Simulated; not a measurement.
SiO2 under load (space group P3_121), PBEsol, rigid bands. Condition of this run: hydrostatic pressure 5 GPa (the target of the relaxation). Band gap 6.04 eV, N_c = 8.21e18 cm⁻³ and N_v = 1.42e21 cm⁻³ at 300 K, conductivity masses along y (a = (4.74, 0.00, 0.00) Å; b = (-2.37, 4.11, 0.00) Å; c = (0.00, 0.00, 5.29) Å) of 0.487 mₑ (electrons) and 12.0 mₑ (holes). Take k_BT = 0.02585 eV.

Question: What thermal injection velocity √(2k_BT/πm) limits a ballistic channel along the direction named?

Answer: 7.71e6 cm/s for electrons and 1.55e6 cm/s for holes, a ratio of √(m_h/m_e) = 4.96, for dilute carriers.

Question: A film of it is 2 nm thick, with its normal along the direction named. Estimate the confinement energies in an infinite well.

Answer: ħ²π²/(2m t²) = 0.376 eV·nm²/(m/mₑ × t²) gives 193 meV for electrons and 7.83 meV for holes, so the gap would widen to about 6.24 eV. Finite barriers and nonparabolic bands lower this, and with several valleys or bands the heaviest mass along the normal sets the lowest level, not this average.

Question: Find the intrinsic carrier density and the intrinsic Fermi level.

Answer: n_i = √(N_c N_v) exp(−E_g/2k_BT) = 1.08e20 × exp(−116.82) = 2.0e-31 cm⁻³. The level lies (k_BT/2) ln(N_v/N_c) = 67 meV from mid-gap (positive towards the conduction band). Each 0.1 eV added to the gap lowers n_i by a factor of 6.9.

Rigid bands with the computed gap; masses take one relaxation time for all states. Spin-orbit coupling is left out; where it splits the top of the valence band, N_v and the p-type Seebeck coefficient come out somewhat high without it.
